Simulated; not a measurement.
Tetragonal perovskite PbTiO3, relaxed (plane waves) with several semilocal functionals. Each gives its own volume and its own elastic constant C11:

```
level   V0 (Å³/atom)  elastic constant C11 (GPa)   ln V0  ln C11
------  ------------  --------------------------  ------  ------
LDA           12.049                       285.6  2.4890  5.6546
PBEsol        12.707                       239.4  2.5422  5.4781
PBE           14.097                       170.4  2.6460  5.1381
```

Q: Fit a straight line to ln C11 against ln V0. What does it predict for r²SCAN, whose volume is 13.245 Å³/atom?

A: With x = ln V0 and y = ln C11: means 2.55907 and 5.42360; Σ(Δx Δy) = -0.04192, Σ(Δx²) = 0.01275, so the slope is -3.29. At x = 2.5836 the line gives y = 5.42360 + (-3.29) × (2.5836 − 2.55907) = 5.3429, or 209.1 GPa. The run with r²SCAN gives 219.2 GPa, +4.8 % from the line. The rows used scatter about it by up to 0.1 %, while the largest value lies 68 % above the smallest.

Measured: 237 GPa (measured, room temperature, not corrected to a static lattice; as tabulated in arXiv:0803.1729).

The program's density-functional and Hartree–Fock values are scalar-relativistic unless marked +SOC, with PAW data made under PBE.

The program is a first-principles code.
